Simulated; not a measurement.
Consider a 64-atom cell of Ga(As,Sb) started in the zinc blende structure, site fractions As 0.500, Sb 0.500, short-range order -0.08 among the nearest mixed sites of the first mixed sublattice (0 is random, a negative value favours unlike neighbours), space group P1 at the end. Its start:

```yaml
crystal:
  lattice:
    - [11.96832, -0.00028, 0.00005]
    - [-0.00028, 11.96804, 0.00004]
    - [0.00005, 0.00004, 11.96804]
  atoms:
    - { symbol: Ga, position: [0.48933, 0.99918, 0.00266] }
    - { symbol: Ga, position: [0.75440, 0.25516, 0.99537] }
    - { symbol: Ga, position: [0.75541, 0.00858, 0.25635] }
    - { symbol: Ga, position: [0.00160, 0.01264, 0.00064] }
    - { symbol: Ga, position: [0.24845, 0.24019, 0.00267] }
    - { symbol: Ga, position: [0.50497, 0.50317, 0.99541] }
    - { symbol: Ga, position: [0.74424, 0.74440, 0.00601] }
    - { symbol: Ga, position: [0.24828, 0.99946, 0.24793] }
    - { symbol: Ga, position: [0.49424, 0.24446, 0.25409] }
    - { symbol: Ga, position: [0.75080, 0.49942, 0.23882] }
    - { symbol: Ga, position: [0.49402, 0.00615, 0.49486] }
    - { symbol: Ga, position: [0.76170, 0.24974, 0.49925] }
    - { symbol: Ga, position: [0.76085, 0.99999, 0.75075] }
    - { symbol: Ga, position: [0.99514, 0.49358, 0.00686] }
    - { symbol: Ga, position: [0.26030, 0.75092, 0.00105] }
    - { symbol: Ga, position: [0.00143, 0.24971, 0.24918] }
    - { symbol: Ga, position: [0.24970, 0.49791, 0.26083] }
    - { symbol: Ga, position: [0.49391, 0.74507, 0.24349] }
    - { symbol: Ga, position: [0.99688, 0.99560, 0.49416] }
    - { symbol: Ga, position: [0.24765, 0.24970, 0.48973] }
    - { symbol: Ga, position: [0.49364, 0.50595, 0.49294] }
    - { symbol: Ga, position: [0.75573, 0.75546, 0.50516] }
    - { symbol: Ga, position: [0.25405, 0.00671, 0.75364] }
    - { symbol: Ga, position: [0.50098, 0.25100, 0.76034] }
    - { symbol: Ga, position: [0.74967, 0.48724, 0.74972] }
    - { symbol: Ga, position: [0.00749, 0.75638, 0.25710] }
    - { symbol: Ga, position: [0.00648, 0.49363, 0.50489] }
    - { symbol: Ga, position: [0.24332, 0.74532, 0.49425] }
    - { symbol: Ga, position: [0.99059, 0.24927, 0.74895] }
    - { symbol: Ga, position: [0.24839, 0.51033, 0.74985] }
    - { symbol: Ga, position: [0.49371, 0.74485, 0.75556] }
    - { symbol: Ga, position: [0.00121, 0.74966, 0.73970] }
    - { symbol: Sb, position: [0.62588, 0.12719, 0.12121] }
    - { symbol: As, position: [0.87550, 0.36857, 0.12670] }
    - { symbol: As, position: [0.88274, 0.12708, 0.37406] }
    - { symbol: As, position: [0.12510, 0.12518, 0.13106] }
    - { symbol: Sb, position: [0.37488, 0.37688, 0.12332] }
    - { symbol: As, position: [0.62022, 0.62316, 0.12508] }
    - { symbol: Sb, position: [0.87715, 0.87800, 0.12512] }
    - { symbol: As, position: [0.36827, 0.12235, 0.37034] }
    - { symbol: Sb, position: [0.62767, 0.37492, 0.37371] }
    - { symbol: Sb, position: [0.87816, 0.62103, 0.37679] }
    - { symbol: Sb, position: [0.62801, 0.12674, 0.62689] }
    - { symbol: As, position: [0.87762, 0.37573, 0.62417] }
    - { symbol: As, position: [0.87384, 0.12878, 0.87621] }
    - { symbol: Sb, position: [0.12902, 0.62477, 0.12681] }
    - { symbol: As, position: [0.37286, 0.87579, 0.12959] }
    - { symbol: As, position: [0.12080, 0.37321, 0.37330] }
    - { symbol: As, position: [0.37167, 0.62910, 0.37364] }
    - { symbol: Sb, position: [0.62247, 0.87296, 0.37140] }
    - { symbol: Sb, position: [0.12131, 0.12458, 0.62101] }
    - { symbol: Sb, position: [0.37263, 0.37511, 0.62577] }
    - { symbol: Sb, position: [0.62571, 0.62266, 0.62697] }
    - { symbol: As, position: [0.87897, 0.87806, 0.62276] }
    - { symbol: As, position: [0.37482, 0.12519, 0.87758] }
    - { symbol: As, position: [0.62627, 0.37531, 0.87930] }
    - { symbol: Sb, position: [0.87432, 0.62281, 0.87247] }
    - { symbol: As, position: [0.12881, 0.87871, 0.37596] }
    - { symbol: As, position: [0.12524, 0.62470, 0.62051] }
    - { symbol: Sb, position: [0.37059, 0.87236, 0.62224] }
    - { symbol: Sb, position: [0.12493, 0.37290, 0.87409] }
    - { symbol: As, position: [0.37687, 0.62312, 0.87777] }
    - { symbol: Sb, position: [0.62383, 0.87696, 0.87586] }
    - { symbol: Sb, position: [0.12530, 0.87529, 0.87611] }
```

The mixing enthalpy is taken against the end members in the zinc blende type, relaxed in the same cell and mesh.

Computed with PBE (plane waves to 420 eV, PAW). Scalar-relativistic, without spin–orbit coupling; with elements this heavy it can move edges by tenths of an eV. Its k-point mesh 2×2×2 shifted by 0.5, 0.5, 0.5, Fermi–Dirac width 0.01 eV.

```
end member  weight  volume per atom (Å³)  PBE gap (eV)
----------  ------  --------------------  ------------
GaAs         0.500                 23.76          0.14
GaSb         0.500                 29.88          0.00
```

**Question.** Predict the alloy's volume, bond lengths, mixing enthalpy and gap.

**Answer.** 
- volume per atom: 26.75 Å³
- As–Ga bonds (within 1.22 times the sum of covalent radii): 2.523 Å on average, from 2.465 to 2.572 (64)
- Ga–Sb bonds (within 1.22 times the sum of covalent radii): 2.661 Å on average, from 2.625 to 2.711 (64)
- mixing enthalpy per site of the mixed sublattice: 47 meV
- departure of the mean lattice parameter from Vegard's line: under 0.15 %, inside the noise of the relaxations
- PBE gap over the mesh and listed points off it: closed or nearly so
